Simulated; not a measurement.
The parent structure is MgSe in the rock salt structure (space group Fm-3m, No. 225; a = 5.473 Å). Axes: x, y, z lie along the cube axes.

The change: biaxial strain +0.69 %, plane normal [110], relaxed out of plane (Cartesian); in-plane vectors clamped, the third vector and the atoms free.

Levels (PAW, earlier PAW set): r2SCAN (500 eV, no spin-orbit coupling); HSE06 (420 eV, without spin-orbit coupling); HSE06+SOC (420 eV, noncollinear with spin-orbit coupling).

One geometry, relaxed with r2SCAN, under each level:

The valence-band top lists the three highest levels at Γ (Kramers pairs under SOC), from the VBM.

```tsv
level	band gap	lowest conduction level above the VBM at special points	valence-band top at Γ
r2SCAN	2.41 eV	T 2.41 eV; X 2.44 eV; Γ 3.32 eV	0.00, -0.03, -0.10 eV
HSE06	…	…	–
HSE06+SOC	2.45 eV	T 2.45 eV; X 2.47 eV; Γ 3.26 eV	0.00, -0.06, -0.49 eV
```

**Question.** Give the withheld HSE06 results.

**Answer.** 
- HSE06, band gap: 2.58 eV
- HSE06, lowest conduction level above the VBM at special points: T 2.58 eV; X 2.61 eV; Γ 3.40 eV

A biaxial case was relaxed in a doubled cell and then solved in the primitive one. Single points use the geometry relaxed with r2SCAN. HSE06 was sampled on its mesh, a few special points and the semilocal edge points, so its gap is an upper bound. Differences between runs with and without spin-orbit coupling are approximate. No phonon test of stability was made. k-point labels follow each cell's own Brillouin zone.
